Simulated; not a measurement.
Step 1 of the relaxation of Ir on the W site in bcc W, charge 0: positions (Å) and forces (eV/Å). Level of theory: PBE, PAW (plane waves to 420 eV). 4×4×4 shifted k-points, no spin polarisation. The relaxation began from host sites. No random moves were made, so the site's symmetry is held.

```
54
Lattice="9.5529 0.0000 0.0000 0.0000 9.5529 0.0000 0.0000 0.0000 9.5529" Properties=species:S:1:pos:R:3:forces:R:3 pbc="T T T"
Ir     0.0000     0.0000     0.0000    0.0000    0.0000    0.0000
W      1.5921     1.5921     1.5921    0.2958    0.2958    0.2958
W      0.0000     0.0000     3.1843    0.0000    0.0000   -0.4012
W      1.5921     1.5921     4.7764    0.0521    0.0521    0.0000
W      0.0000     0.0000     6.3686    0.0000    0.0000    0.4012
W      1.5921     1.5921     7.9607    0.2958    0.2958   -0.2958
W      0.0000     3.1843     0.0000    0.0000   -0.4012    0.0000
W      1.5921     4.7764     1.5921    0.0521    0.0000    0.0521
W      0.0000     3.1843     3.1843    0.0000   -0.1259   -0.1259
W      1.5921     4.7764     4.7764    0.0114    0.0000    0.0000
W      0.0000     3.1843     6.3686    0.0000   -0.1259    0.1259
W      1.5921     4.7764     7.9607    0.0521    0.0000   -0.0521
W      0.0000     6.3686     0.0000    0.0000    0.4012    0.0000
W      1.5921     7.9607     1.5921    0.2958   -0.2958    0.2958
W      0.0000     6.3686     3.1843    0.0000    0.1259   -0.1259
W      1.5921     7.9607     4.7764    0.0521   -0.0521    0.0000
W      0.0000     6.3686     6.3686    0.0000    0.1259    0.1259
W      1.5921     7.9607     7.9607    0.2958   -0.2958   -0.2958
W      3.1843     0.0000     0.0000   -0.4012    0.0000    0.0000
W      4.7764     1.5921     1.5921    0.0000    0.0521    0.0521
W      3.1843     0.0000     3.1843   -0.1259    0.0000   -0.1259
W      4.7764     1.5921     4.7764    0.0000    0.0114    0.0000
W      3.1843     0.0000     6.3686   -0.1259    0.0000    0.1259
W      4.7764     1.5921     7.9607    0.0000    0.0521   -0.0521
W      3.1843     3.1843     0.0000   -0.1259   -0.1259    0.0000
W      4.7764     4.7764     1.5921    0.0000    0.0000    0.0114
W      3.1843     3.1843     3.1843    0.0023    0.0023    0.0023
W      4.7764     4.7764     4.7764    0.0000    0.0000    0.0000
W      3.1843     3.1843     6.3686    0.0023    0.0023   -0.0023
W      4.7764     4.7764     7.9607    0.0000    0.0000   -0.0114
W      3.1843     6.3686     0.0000   -0.1259    0.1259    0.0000
W      4.7764     7.9607     1.5921    0.0000   -0.0521    0.0521
W      3.1843     6.3686     3.1843    0.0023   -0.0023    0.0023
W      4.7764     7.9607     4.7764    0.0000   -0.0114    0.0000
W      3.1843     6.3686     6.3686    0.0023   -0.0023   -0.0023
W      4.7764     7.9607     7.9607    0.0000   -0.0521   -0.0521
W      6.3686     0.0000     0.0000    0.4012    0.0000    0.0000
W      7.9607     1.5921     1.5921   -0.2958    0.2958    0.2958
W      6.3686     0.0000     3.1843    0.1259    0.0000   -0.1259
W      7.9607     1.5921     4.7764   -0.0521    0.0521    0.0000
W      6.3686     0.0000     6.3686    0.1259    0.0000    0.1259
W      7.9607     1.5921     7.9607   -0.2958    0.2958   -0.2958
W      6.3686     3.1843     0.0000    0.1259   -0.1259    0.0000
W      7.9607     4.7764     1.5921   -0.0521    0.0000    0.0521
W      6.3686     3.1843     3.1843   -0.0023    0.0023    0.0023
W      7.9607     4.7764     4.7764   -0.0114    0.0000    0.0000
W      6.3686     3.1843     6.3686   -0.0023    0.0023   -0.0023
W      7.9607     4.7764     7.9607   -0.0521    0.0000   -0.0521
W      6.3686     6.3686     0.0000    0.1259    0.1259    0.0000
W      7.9607     7.9607     1.5921   -0.2958   -0.2958    0.2958
W      6.3686     6.3686     3.1843   -0.0023   -0.0023    0.0023
W      7.9607     7.9607     4.7764   -0.0521   -0.0521    0.0000
W      6.3686     6.3686     6.3686   -0.0023   -0.0023   -0.0023
W      7.9607     7.9607     7.9607   -0.2958   -0.2958   -0.2958
```

The cell's energy here lies 0.089 eV above the relaxed end, reached after 4 steps.
